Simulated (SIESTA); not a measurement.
Worked example: self-consistent single point of Al2Cu (I4mm, 3 atoms in the cell) in SIESTA.

Method of the run: LDA PW92, numerical atomic orbitals DZP, PseudoDojo LDA standard norm-conserving potentials (rewritten from UPF to PSML) run with SIESTA.

The change in words: lattice scaled by 0.98; kgrid.MonkhorstPack: 5 5 5 → 10 10 10; ElectronicTemperature: 100 meV → 50 meV. Reference geometry:
```
CELL_PARAMETERS angstrom
     -2.02018     2.02018     2.83684
      2.02018    -2.02018     2.83684
      2.02018     2.02018    -2.83684
ATOMIC_POSITIONS crystal
  Al 0.75000 0.25000 0.50000
  Al 0.25000 0.75000 0.50000
  Cu 0.50881 0.50881 0.00000
```

Reference input (self-consistent single point, DFT, LDA PW92, numerical atomic orbitals DZP, PseudoDojo LDA standard norm-conserving potentials (rewritten from UPF to PSML)): XC.functional = LDA; XC.authors = PW92; potentials = PseudoDojo LDA standard; PAO.BasisSize = DZP; PAO.EnergyShift = 0.005 Ry; MeshCutoff = 350 Ry; kgrid.MonkhorstPack = 5 5 5; OccupationFunction = MP; OccupationMPOrder = 0; ElectronicTemperature = 100 meV; MaxSCFIterations = 150; SCF.Mixer.Method = Broyden. This run's input differs from it in these lines:

```diff
@@ -10,7 +10,7 @@
 %endblock ChemicalSpeciesLabel
-LatticeConstant              4.026157 Ang
+LatticeConstant              3.945633 Ang
 %block LatticeVectors
-    -0.501764586    0.501764586    0.704602429
-     0.501764586   -0.501764586    0.704602429
-     0.501764586    0.501764586   -0.704602429
+    -0.501764609    0.501764609    0.704602531
+     0.501764609   -0.501764609    0.704602531
+     0.501764609    0.501764609   -0.704602531
 %endblock LatticeVectors
@@ -29,5 +29,5 @@
 %block kgrid.MonkhorstPack
-    5   0   0  0.0
-    0   5   0  0.0
-    0   0   5  0.0
+   10   0   0  0.0
+    0  10   0  0.0
+    0   0  10  0.0
 %endblock kgrid.MonkhorstPack
@@ -35,3 +35,3 @@
 OccupationMPOrder            0
-ElectronicTemperature        100.0 meV
+ElectronicTemperature        50.0 meV
```

Log, with long lists cut:

```
        iscf     Eharris(eV)        E_KS(eV)     FreeEng(eV)     dDmax    Ef(eV) dHmax(eV)
   scf:    1    -4946.174444    -5180.177921    -5180.183378  1.249564 -2.616348 71.084829
   scf:    2    -5228.336229    -5274.738921    -5274.739214  1.167893 -5.437670 24.768764
   scf:    3    -5286.204091    -5281.119081    -5281.119336  0.512625 -5.235989 12.536454
   scf:    4    -5284.693445    -5283.200536    -5283.200845  0.213156 -5.105091  5.260075
   scf:    5    -5283.843087    -5283.565581    -5283.565927  0.074364 -5.053130  2.621903
   [... 4 lines left out ...]
   scf:   10    -5283.697790    -5283.697857    -5283.698282  0.000880 -5.005592  0.066011
   scf:   11    -5283.697950    -5283.697929    -5283.698355  0.001358 -5.004770  0.003947
   scf:   12    -5283.697929    -5283.697929    -5283.698356  0.000086 -5.004960  0.002048
   scf:   13    -5283.697929    -5283.697929    -5283.698356  0.000076 -5.005053  0.000641
SCF Convergence by DM+H criterion
max |DM_out - DM_in|         :     0.0000756391
max |H_out - H_in|      (eV) :     0.0006405611
SCF cycle converged after 13 iterations

Using DM_out to compute the final energy and forces

siesta: E_KS(eV) =            -5283.6979

siesta: E_KS - E_eggbox =     -5283.6979

siesta: Atomic forces (eV/Ang):
     1    0.000011   -0.000076    0.240236
     2   -0.000076    0.000011    0.240236
     3    0.000944    0.000944   -0.480130
   Tot    0.000879    0.000879    0.000342
   Max    0.480130
   Res    0.196059    sqrt( Sum f_i^2 / 3N )
   Max    0.480130    constrained

Stress tensor Voigt[x,y,z,yz,xz,xy] (kbar):      -51.18      -51.18      -61.47       -0.02       -0.02       -0.02
(Free)E + p*V (eV/cell)    -5282.2127
Target enthalpy (eV/cell)    -5283.6984

   [... lines left out ...]
siesta: FreeEng =     -5283.698356
   [... lines left out ...]
siesta:    -0.031945   -0.000013   -0.000012
siesta:    -0.000013   -0.031945   -0.000012
siesta:    -0.000012   -0.000012   -0.038367

siesta: Cell volume =         43.586732 Ang**3

siesta: Pressure (static):
siesta:                Solid            Molecule  Units
siesta:           0.00037124          0.00042892  Ry/Bohr**3
siesta:           0.03408565          0.03938204  eV/Ang**3
siesta:          54.61123101         63.09698147  kBar
```

The run converged in 13 iterations. Against the reference run the free energy goes up by 7.5 meV/atom, the pressure goes from -2.07 to 5.46 GPa and the largest force goes from 0.402 to 0.480 eV/Å.

The starting cell comes from a database of computed structures (which also holds hypothetical and non-ambient phases and stackings), without a prior relaxation at this level. Its lattice was rescaled by up to half a per cent. One atom was moved a little off its site on purpose. For this run, on top of that: lattice scaled by 0.98. Spin polarisation is off. Values carry the incompleteness of an atom-centred basis. With a pressure of about 5 GPa the cell is away from its equilibrium volume at this level.

Cost on one core of a shared machine: roughly 90 s.
